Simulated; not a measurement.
**A computed series for Sn: response to strain**

Base system: Sn in the diamond structure (space group Fd-3m, No. 227; a = 6.656 Å; relaxed with 0.1 eV smearing). Axes: x, y, z lie along the cube axes.

Strains are applied to the cell and any free atomic positions relax.

Computed with PBE (PAW; 420 eV plane waves; spin-orbit coupling left out).

Candidates:
(a) tensor shear ε_xy = +2.00 %
(b) tensor shear ε_xy = +0.86 %
(c) tensor shear ε_xy = +0.29 %

Notes on the quantities. energy relative to the base: free energy F.

Question: Order them by energy relative to the base, highest first.

Answer: (a) tensor shear ε_xy = +2.00 % (+4.6 meV/atom), (b) tensor shear ε_xy = +0.86 % (+0.9 meV/atom), (c) tensor shear ε_xy = +0.29 % (+0.1 meV/atom)

No phonon test of stability was made.
